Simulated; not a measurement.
**EuO, thickness series**

The reference is EuO in the rock salt structure (space group Fm-3m, No. 225; a = 5.0469 Å; ferromagnetic). Axes: x, y, z lie along the cube axes.

Free-standing slabs (2 atom(s) a layer) normal to the z axis with 15 Å of vacuum; in-plane cell held at bulk.

All numbers come from r2SCAN (PAW; 500 eV plane waves; no spin-orbit coupling).

Notes on the quantities. excess energy per area of both faces: slab less bulk energy over the cell's area: twice a surface energy; uncertain by up to 0.2 J/m²; layer's space group: with vacuum.

| change | excess energy per area of both faces | layer's space group | largest site moment | thickness between the outermost nuclei |
|---|---|---|---|---|
| base | – | – | 6.65 μB | – |
| 1 layer | – | P4/mmm (No. 123) | 6.67 μB | – |
| 2 layers | ___ | P4/nmm (No. 129) | ___ | 2.57 Å |
| 3 layers | 1.4 J/m² | P4/mmm (No. 123) | 6.69 μB | 5.11 Å |
| 4 layers | 1.3 J/m² | P4/nmm (No. 129) | 6.66 μB | 7.62 Å |
| 5 layers | 1.3 J/m² | P4/mmm (No. 123) | 6.67 μB | 10.12 Å |
| 6 layers | 1.3 J/m² | P4/nmm (No. 129) | 6.66 μB | 12.64 Å |
| 7 layers | 1.3 J/m² | P4/mmm (No. 123) | 6.66 μB | 15.17 Å |

Some entries are withheld; estimate them.


- 2 layers, excess energy per area of both faces: 1.17 J/m²
- 2 layers, largest site moment: 6.57 μB

The magnetic state is the one reached from the starting moments; the real material's order can differ, and small cells can't hold many antiferromagnetic ones. The state of the 4f shell was not checked for lower solutions. Slab and bulk use different k-meshes, which limits the precision of the excess energy. No phonon test of stability was made. No Hubbard U is applied, and correlation can decide whether such a compound is a metal.
